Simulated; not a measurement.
**CsCl-type SrTe (model structure)**

Method: PBE (plane waves, PAW).

Numerical settings: plane-wave cutoff 500 eV, 10×10×10 k mesh, Fermi–Dirac smearing 0.05 eV, scalar-relativistic PAW data made under PBE.

Cell (relaxed at this level):

SrTe is modelled in the cubic space group Pm-3m (No. 221), the CsCl type structure, Pearson symbol cP2. Lattice parameters: a = b = c = 4.085 Å, α = β = γ = 90.00°. Sr on 1a has 8 Te at 3.538 Å (cubic). Te on 1b is coordinated by 8 Sr at 3.538 Å (cubic). (Neighbours: up to the widest gap in distance over summed covalent radii, below 1.35, at either atom; cation-cation and far metal-metal contacts left out.)

```
Property                        Value
--------  ---------------------------
band gap  0.49 eV (on the SCF k mesh)
```

Note: the relaxation could raise the start's symmetry but not lower it, so the cell can be a saddle point.

Spin–orbit coupling is not included; with these elements it can move the gap by several tenths of an eV or more.

The computed numbers hold no vibrational or temperature effects.

Cost on a shared machine: about 24 core-seconds (a rough figure).

A model structure was made by putting elements into a prototype or built by hand; it is no filed structure, need not be a known phase, and can be a saddle point held by its symmetry.

The program is an electronic-structure code.
